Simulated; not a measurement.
Model: Si(100) 2x1 dimer surface, one row of 4 dimers, 5 layers, bottom layer H-capped and fixed, every top atom capped by H; cell 7.7 x 15.3 Å; two neighbouring H replaced by OH; about 5 Å thick over the host's atoms, 24 atoms held; the lower dihydride is canted and the layers over it are shifted sideways by a few tenths of an Å, alike in all states. These are PBE-D3(BJ) (plane waves to 420 eV, PAW) values and carry that method's errors. Sampling: 2x1x1 k points. The slab states were run without spin polarisation. Results hold for this slab, coverage and mesh. No zero-point or entropy terms are included. Each state was relaxed from one prepared geometry.

One H2O a cell is brought to the surface left by an earlier step (AlH3 exchanges a ligand with a surface O-H group and H2 forms), after H2 has left. Relaxed result near the molecule:

| atom | x (Å) | y (Å) | z (Å) |
|---|---|---|---|
| Si(32) | 9.380 | 8.288 | 7.606 |
| Si(33) | 9.341 | 12.130 | 7.578 |
| Si(34) | 4.181 | 8.314 | 7.709 |
| Si(36) | 8.683 | 10.193 | 6.421 |
| Si(38) | 4.694 | 10.203 | 6.390 |
| Si(42) | 6.696 | 10.207 | 5.127 |
| H(60) | 8.807 | 12.162 | 9.001 |
| H(61) | 4.586 | 12.134 | 9.010 |
| O(62) | 4.953 | 8.326 | 9.153 |
| O(64) | 8.499 | 8.273 | 9.124 |
| H(65) | 8.826 | 7.667 | 9.812 |
| Al(a0) | 6.581 | 8.978 | 9.535 |
| H(a2) | 6.839 | 8.363 | 11.009 |
| H(a3) | 6.839 | 9.793 | 8.122 |
| O(b0) | 6.801 | 10.845 | 10.377 |
| H(b1) | 7.197 | 10.790 | 11.264 |
| H(b2) | 7.376 | 11.421 | 9.826 |

### Question
What is the adsorption energy against the free H2O and the slab before, and how much of it is dispersion?

### Answer
-0.32 eV (negative: bound); the D3 term gives -0.14 eV of it. Bonds to the surface: Al(a0)-O(b0) 2.06 Å.

Here AlH3 is the monomer.
